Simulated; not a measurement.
A structure of (Ru,Ti) alloy cell Ru3Ti (hexagonal close-packed start) off equilibrium:

```
CELL_PARAMETERS angstrom
     -0.01780    -4.78051    -4.40678
      0.02555     4.75216    -4.37564
      5.49528     0.03920     4.38629
ATOMIC_POSITIONS crystal
  Ru 0.56865 0.41127 0.24129
  Ru 0.20891 0.53530 0.00633
  Ru 0.71272 0.04560 0.99930
  Ru 0.33411 0.16232 0.74151
  Ti 0.49237 0.82056 0.51340
  Ru 0.95060 0.28739 0.50409
  Ru 0.09411 0.90937 0.25514
  Ru 0.83503 0.67286 0.76196
  Ru 0.54970 0.22219 0.50204
  Ti 0.15357 0.31798 0.25286
  Ru 0.66897 0.83252 0.23787
  Ti 0.31182 0.94743 0.01159
  Ru 0.39513 0.58649 0.72966
  Ru 0.93759 0.08721 0.76105
  Ti 0.00289 0.71035 0.48937
  Ru 0.78381 0.45114 0.99255
```

The numbers are results of r2SCAN (plane waves to 500 eV, PAW), not measurements. Scalar-relativistic, without spin–orbit coupling; the runs are not spin-polarised. Its k-point mesh 6×6×6, Fermi–Dirac width 0.05 eV.

What forces act on the atoms (eV/Å, in the order given), and what is the pressure?


```tsv
atom	Fx	Fy	Fz
Ru1	0.075	-0.563	-0.182
Ru2	-0.651	0.235	-0.533
Ru3	0.634	0.228	0.196
Ru4	0.414	0.389	-1.140
Ti5	-0.263	-0.044	0.157
Ru6	-0.138	-0.175	0.422
Ru7	-0.223	0.465	0.346
Ru8	-0.277	-0.288	0.818
Ru9	0.317	-0.130	0.000
Ti10	-0.042	-0.138	-0.232
Ru11	0.636	0.407	-0.331
Ti12	0.065	0.096	0.056
Ru13	0.291	-0.971	0.424
Ru14	-0.583	0.527	0.009
Ti15	-0.054	-0.112	-0.082
Ru16	-0.200	0.075	0.072
```

Pressure: -5.21 GPa.
